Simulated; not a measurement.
Consider Se vacancy in Li2Se (Fm-3m), charge state +2. The step: a nearby Se atom hops onto the vacant site; the atom moves 4.22 Å along (0.00, -0.50, 0.50) of the unit cell; the moving atom starts with neighbours 2 Li at 2.48, 6 Li at 2.63 Å and ends with 2 Li at 2.48, 6 Li at 2.63 Å. DFT values are from the program (plane-wave PAW, 420 eV unless said) in a cell of 96 host sites, spin-restricted, static, with no finite-size correction. The charge state is imposed; whether it is stable for some Fermi level was not computed. Forms of the defect that were not tried may lie lower. For the PBE band: the saddle point's order was not checked, and it lies on a symmetry element of the cell, where a band can be held.

| Level | Forward barrier (eV) | Cost of the band or of the saddle's single point |
|---|---|---|
| CHGNet universal potential (has no charge state), its own band | 1.27 | - |
| PBE, the Γ point alone, band relaxed | 1.80 | very roughly 50 core-minutes |
| PBE, a 2×2×2 k-point mesh shifted by half a step, same geometries | 1.85 | around 7 core-minutes (rough) |

The program is a quantum-chemistry and plane-wave code.
